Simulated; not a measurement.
**Cu3N under a change: pressure 9 GPa**

The reference is Cu3N (space group Pm-3m, No. 221; a = 3.787 Å).

Modification: cell and atoms relaxed at a pressure of 9 GPa.

The values are results of r2SCAN (plane waves to 500 eV, PAW, without spin-orbit coupling), not measurements. k-mesh 9×9×9 (Γ-centred); smearing 0.05 eV (Fermi–Dirac).

The volume per atom drops by 0.80 Å³ (13.58 Å³ → 12.78 Å³) and the density goes up by 0.39 g/cm³, from 6.26 g/cm³ to 6.65 g/cm³. The lattice parameter a decreases by 0.0757 Å, from 3.787 Å to 3.712 Å and the shortest interatomic distance shrinks by 0.038 Å (1.894 Å → 1.856 Å). The enthalpy H = E + PV relative to the base's energy comes out as +0.74 eV/atom and the band gap becomes zero (base: 0.23 eV). The valley order (the lowest conduction-band minima on the path, energy above the VBM, named in the base's zone) changes from M along ⟨110⟩ 0.23 eV; Γ 1.21 eV to M along ⟨110⟩ 0.02 eV; Γ 1.38 eV.

Load acts through the strain it causes; cell and atoms are relaxed under it. No phonon test of stability was made. No other phases were tried under pressure. All final runs are without spin polarisation. Gaps under 0.05 eV, about the width of the smearing, are given as zero. The zero or small gap of Cu3N can change with the level of theory.

The program is a first-principles code.
